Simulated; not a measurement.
Reference: LiF (Fm-3m), r2SCAN, rigid bands (plane waves, PAW, scalar-relativistic); axes and stresses refer to this cell.

```xyz
2
Lattice="0.0000 2.0039 2.0039 2.0039 0.0000 2.0039 2.0039 2.0039 0.0000" Properties=species:S:1:pos:R:3 pbc="T T T"
Li     0.0000     0.0000     0.0000
F      2.0039     2.0039     2.0039
```

Seebeck coefficient, p-type 1e19 cm⁻³: 650 μV/K
band gap: 10.20 eV
electron conductivity mass: 0.89 mₑ

```tsv
Change	Seebeck coefficient, p-type 1e19 cm⁻³	band gap	electron conductivity mass
biaxial stress in (001) of 2.4 GPa (compression positive)	635 μV/K	10.35 eV	0.90 mₑ
biaxial stress in (001) of 3.6 GPa (compression positive)	616 μV/K	10.41 eV	0.91 mₑ
biaxial stress in (111) of -2.4 GPa (compression positive)	601 μV/K	9.91 eV	0.88 mₑ
biaxial stress in (111) of 1.2 GPa (compression positive)	640 μV/K	?	0.90 mₑ
hydrostatic pressure of -2.4 GPa (compression positive)	?	9.87 eV	0.87 mₑ
hydrostatic pressure of 7.2 GPa (compression positive)	644 μV/K	11.04 eV	0.94 mₑ
```

Task: Fill in the missing entries.

Result: 
- biaxial stress in (111) of 1.2 GPa (compression positive), band gap: 10.29 eV
- hydrostatic pressure of -2.4 GPa (compression positive), Seebeck coefficient, p-type 1e19 cm⁻³: 653 μV/K

Masses are for dilute carriers at 300 K, harmonic means over directions unless an axis is named. Seebeck coefficients are for the stated density at 300 K, with one relaxation time for all states and whether or not that doping can be reached. Spin-orbit coupling is left out unless a row names it. Stresses and pressures are the targets of the relaxation.  The structure type is held under load, also where the real crystal would transform.
